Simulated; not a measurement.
The structure below was relaxed with plane-wave PAW DFT at the PBE level (unnamed code 420 eV), spin-orbit coupling left out, earlier PAW set.

Space group Pm-3m (No. 221); a = b = c = 3.430 Å, α = β = γ = 90.00°

```csv
atom,site,symmetry,x,y,z
B,1a,m-3m,0.0000,0.0000,0.0000
Br,1b,m-3m,0.5000,0.5000,0.5000
```

Question: Write out a cell with all atoms.

Answer: 
```cif
data_BBr
_chemical_formula_sum 'B1 Br1'
_space_group_name_H-M_alt 'P 1'
_space_group_IT_number 1
_cell_length_a 3.42962
_cell_length_b 3.42962
_cell_length_c 3.42962
_cell_angle_alpha 90.000
_cell_angle_beta 90.000
_cell_angle_gamma 90.000
loop_
_space_group_symop_operation_xyz
  'x, y, z'
loop_
_atom_site_label
_atom_site_type_symbol
_atom_site_fract_x
_atom_site_fract_y
_atom_site_fract_z
_atom_site_occupancy
B1 B 0.00000 0.00000 0.00000 1
Br1 Br 0.50000 0.50000 0.50000 1
```
This is the conventional cell.

Stability against distortions was not tested. The final runs are not spin-polarised. The cell was made from TlBr by this change: Tl → B; the result is a hypothetical phase, not in the database extracts checked.
